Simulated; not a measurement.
Given:

End structure of a Cu slab with (111) faces (9 atoms a cell, 9 planes), at the in-plane lattice given:

```
CELL_PARAMETERS angstrom
      2.55619     0.00000     0.00000
      1.27810     2.21373     0.00000
      0.00000     0.00000    34.00000
ATOMIC_POSITIONS crystal
  Cu 0.33333 0.33333 0.23411
  Cu 0.66667 0.66667 0.29537
  Cu 0.00000 0.00000 0.35709
  Cu 0.33333 0.33333 0.41896
  Cu 0.66667 0.66667 0.48084
  Cu 0.00000 0.00000 0.54272
  Cu 0.33333 0.33333 0.60459
  Cu 0.66667 0.66667 0.66631
  Cu 0.00000 0.00000 0.72757
```

Model: 9-atom slab, 15x15x1 mesh, Fermi-Dirac 0.1 eV, dipole correction, all atoms relaxed; symmetry of the start imposed; no spin, no spin-orbit, no U.

### Question
Predict the work function of the top face from the program with PBE.

### Answer
4.80 eV
